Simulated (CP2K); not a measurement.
# A self-consistent single point of a (111) slab of ZrO2 (cut from a parent of space group no. 225; 6 atoms in the cell) with CP2K

Level of theory: PBE, GPW, DZVP-MOLOPT-SR-GTH basis, GTH-PBE potentials (GTH_POTENTIALS) (CP2K).

This input was run:

```
&GLOBAL
  PROJECT bulk
  RUN_TYPE ENERGY_FORCE
  PRINT_LEVEL MEDIUM
&END GLOBAL
&FORCE_EVAL
  METHOD Quickstep
  STRESS_TENSOR ANALYTICAL
  &DFT
    BASIS_SET_FILE_NAME BASIS_MOLOPT
    POTENTIAL_FILE_NAME GTH_POTENTIALS
    &QS
      METHOD GPW
      EPS_DEFAULT 1E-11
    &END QS
    &MGRID
      CUTOFF 500
      REL_CUTOFF 50
      NGRIDS 5
    &END MGRID
    &SCF
      SCF_GUESS ATOMIC
      EPS_SCF 1E-7
      MAX_SCF 100
      ADDED_MOS 9
      &DIAGONALIZATION
        ALGORITHM STANDARD
      &END DIAGONALIZATION
      &MIXING
        METHOD BROYDEN_MIXING
        ALPHA 0.2
        NBUFFER 8
        BETA 1.5
      &END MIXING
      &SMEAR ON
        METHOD FERMI_DIRAC
        ELECTRONIC_TEMPERATURE [K] 116.05
      &END SMEAR
    &END SCF
    &KPOINTS
      SCHEME MONKHORST-PACK 4 4 1
      GAMMA_CENTERED T
    &END KPOINTS
    &XC
      &XC_FUNCTIONAL PBE
      &END XC_FUNCTIONAL
    &END XC
    &PRINT
      &MO
        EIGENVALUES T
        OCCUPATION_NUMBERS T
        NDIGITS 8
        FILENAME mo
        &EACH
          QS_SCF 0
        &END EACH
        ADD_LAST NUMERIC
      &END MO
      &MULLIKEN ON
      &END MULLIKEN
    &END PRINT
  &END DFT
  &SUBSYS
    &CELL
      A 3.61716900 0.00000000 0.00000000
      B 1.80858500 3.13256100 0.00000000
      C 0.00000000 0.00000000 18.43009800
      PERIODIC XYZ
    &END CELL
    &COORD
      SCALED
      O        0.33333300     0.33333300     0.37981300
      O        0.00000000     0.00000000     0.45993800
      O        0.66666700     0.66666700     0.54006200
      O        0.33333300     0.33333300     0.62018700
      Zr       0.66666700     0.66666700     0.41987300
      Zr       0.00000000     0.00000000     0.58012100
    &END COORD
    &KIND O
      BASIS_SET DZVP-MOLOPT-SR-GTH
      POTENTIAL GTH-PBE-q6
    &END KIND
    &KIND Zr
      BASIS_SET DZVP-MOLOPT-SR-GTH
      POTENTIAL GTH-PBE-q12
    &END KIND
  &END SUBSYS
  &PRINT
    &FORCES ON
    &END FORCES
    &STRESS_TENSOR ON
    &END STRESS_TENSOR
  &END PRINT
&END FORCE_EVAL
```

Output, abridged:

```
 GLOBAL| Method name                                                        CP2K
 GLOBAL| Project name                                                       bulk
 GLOBAL| Run type                                                   ENERGY_FORCE

 CELL| Volume [angstrom^3]:                                           208.831487
 CELL| Vector a [angstrom]:       3.617     0.000     0.000   |a| =     3.617169
 CELL| Vector b [angstrom]:       1.809     3.133     0.000   |b| =     3.617170
 CELL| Vector c [angstrom]:       0.000     0.000    18.430   |c| =    18.430098
 CELL| Angle (b,c), alpha [degree]:                                    90.000000
 CELL| Angle (a,c), beta  [degree]:                                    90.000000
 CELL| Angle (a,b), gamma [degree]:                                    59.999999
 CELL| Numerically orthorhombic:                                              NO
 CELL| Periodicity                                                           XYZ

 DFT| Spin restricted Kohn-Sham (RKS) calculation                            RKS
 DFT| Multiplicity                                                             1
 DFT| Number of spin states                                                    1
 DFT| Charge                                                                   0
 DFT| XC density smoothing                                                  NONE
 DFT| XC derivatives                                                          PW

 QS| Method:                                                                 GPW
 QS| Density plane wave grid type                        NON-SPHERICAL FULLSPACE
 QS| Number of grid levels:                                                    5
 QS| Density cutoff [a.u.]:                                                250.0
 QS| Multi grid cutoff [a.u.]: 1) grid level                               250.0
   [... lines left out ...]
 BRILLOUIN| Wavefunction type                                            COMPLEX
 BRILLOUIN| List of Kpoints [2 Pi/Bohr]                                       10
 BRILLOUIN| Number           Weight            X              Y              Z
 BRILLOUIN|     1           0.12500       -0.25000       -0.25000        0.00000
 BRILLOUIN|     2           0.12500       -0.25000        0.00000        0.00000
 BRILLOUIN|     3           0.12500       -0.25000        0.25000        0.00000
   [... 7 lines left out ...]
 *******************************************************************************

 Extrapolation method: initial_guess

 Re-scaling the density matrix to get the right number of electrons
                  # Electrons              Trace(P)               Scaling factor
                           48                48.000                        1.000

 Number of electrons:                                                         48
 Number of occupied orbitals:                                                 24
 Number of molecular orbitals:                                                33

 Number of orbital functions:                                                104
 Number of independent orbital functions:                                    104
 SCF WAVEFUNCTION OPTIMIZATION

  Step     Update method      Time    Convergence         Total energy    Change
     1 NoMix/Diag. 0.20E+00      -     2.09405888      -158.9161631679 -1.59E+02
     2 Broy./Diag. 0.20E+00      -     0.12111606      -152.2497780457  6.67E+00
     3 Broy./Diag. 0.20E+00      -     0.27345706      -156.2313454751 -3.98E+00
     4 Broy./Diag. 0.20E+00      -     0.04981576      -159.6322128106 -3.40E+00
     5 Broy./Diag. 0.20E+00      -     0.07101162      -158.2485819292  1.38E+00
     6 Broy./Diag. 0.20E+00      -     0.01878303      -158.7376742829 -4.89E-01
     7 Broy./Diag. 0.20E+00      -     0.02345342      -158.4754374742  2.62E-01
   [... 33 lines left out ...]
    41 Broy./Diag. 0.20E+00      -     0.00000050      -158.7896424308  8.91E-07
    42 Broy./Diag. 0.20E+00      -     0.00000034      -158.7896481594 -5.73E-06
    43 Broy./Diag. 0.20E+00      -     0.00000024      -158.7896529858 -4.83E-06
    44 Broy./Diag. 0.20E+00      -     0.00000019      -158.7896522705  7.15E-07
    45 Broy./Diag. 0.20E+00      -     0.00000009      -158.7896505406  1.73E-06
  *** SCF run converged in    45 steps ***

  Electronic density on regular grids:        -47.9999999996        0.0000000004
  Core density on regular grids:               47.9999999998       -0.0000000002
  Total charge density on r-space grids:        0.0000000001
  Total charge density g-space grids:           0.0000000001

  Overlap energy of the core charge distribution:               0.00000000000067
  Self energy of the core charge distribution:               -338.96291348807404
  Core Hamiltonian energy:                                     85.30177911370957
  Hartree energy:                                             120.85603635987266
  Exchange-correlation energy:                                -25.98455252612240
  Electronic entropic energy:                                  -0.00000000000000
  Fermi energy:                                                -0.01563965540866

  Total energy:                                              -158.78965054061351
  Total energy (extrapolated to T->0):                       -158.78965054061351

                     Mulliken Population Analysis

 #  Atom  Element  Kind  Atomic population                           Net charge
       1     O        1          6.672453                             -0.672453
       2     O        1          6.611710                             -0.611710
       3     O        1          6.611706                             -0.611706
       4     O        1          6.672455                             -0.672455
       5     Zr       2         10.715828                              1.284172
       6     Zr       2         10.715849                              1.284151
 # Total charge                             48.000000                 -0.000000

 ENERGY| Total FORCE_EVAL ( QS ) energy [hartree]           -158.789649708295570

 FORCES| Atomic forces [hartree/bohr]
 FORCES|   Atom     x               y               z               |f|
 FORCES|      1  2.87657119E-07  1.95938429E-07 -1.17650744E-02   1.17650744E-02
 FORCES|      2 -1.16744455E-07 -2.85866999E-08  1.60369756E-02   1.60369756E-02
 FORCES|      3 -6.40155097E-07 -4.07776461E-07 -1.60681317E-02   1.60681317E-02
 FORCES|      4  5.60920409E-07  2.93293127E-07  1.17480870E-02   1.17480870E-02
 FORCES|      5 -4.53701218E-08 -4.71022303E-08  2.03890103E-02   2.03890103E-02
 FORCES|      6  5.50356181E-08  5.27383250E-08 -2.03408577E-02   2.03408577E-02
 FORCES| Sum     1.01343472E-07  5.85044897E-08  9.15486095E-09
 FORCES| Total atomic force                                       1.17375833E-07

 STRESS| Analytical stress tensor [bar]
 STRESS|                        x                   y                   z
 STRESS|      x       -5.48054501369E+04   4.57528688120E+00   1.75794129568E-01
 STRESS|      y        4.57528688120E+00  -5.48109816382E+04   5.06900129267E-02
 STRESS|      z        1.75794129568E-01   5.06900129267E-02  -1.47952832983E+04
 STRESS| 1/3 Trace                                            -4.14705716911E+04
```

The run converged in 45 iterations.

The starting cell has typed, rounded lattice constants, without a prior relaxation at this level. The slab is cut from that crystal, and its faces are unrelaxed. Its lattice was rescaled by up to half a per cent. Spin polarisation is off, though cut faces can carry moments; a gap of a slab can lie between surface states. Values carry the incompleteness of an atom-centred basis. Forces in this geometry exceed 1 eV/Å.

Cost on one core of a shared machine: roughly 3 min.
